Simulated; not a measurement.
BP, response to strain

Take BP in the zinc blende structure (space group F-43m, No. 216; a = 4.548 Å) as the base. Axes: x, y, z lie along the cube axes.

Strains are applied to the cell and any free atomic positions relax.

Method: PBE (PAW, no SOC).

Candidates:
(a) uniaxial strain ε_zz = +2.50 %
(b) uniaxial strain ε_zz = −2.00 %
(c) uniaxial strain ε_zz = +2.00 %

Base values:

- Band gap = 1.25 eV

**Question.** Order them by band gap, highest first.

**Answer.** (c) uniaxial strain ε_zz = +2.00 % (1.13 eV), (a) uniaxial strain ε_zz = +2.50 % (1.10 eV), (b) uniaxial strain ε_zz = −2.00 % (0.92 eV)

No phonon test of stability was made.
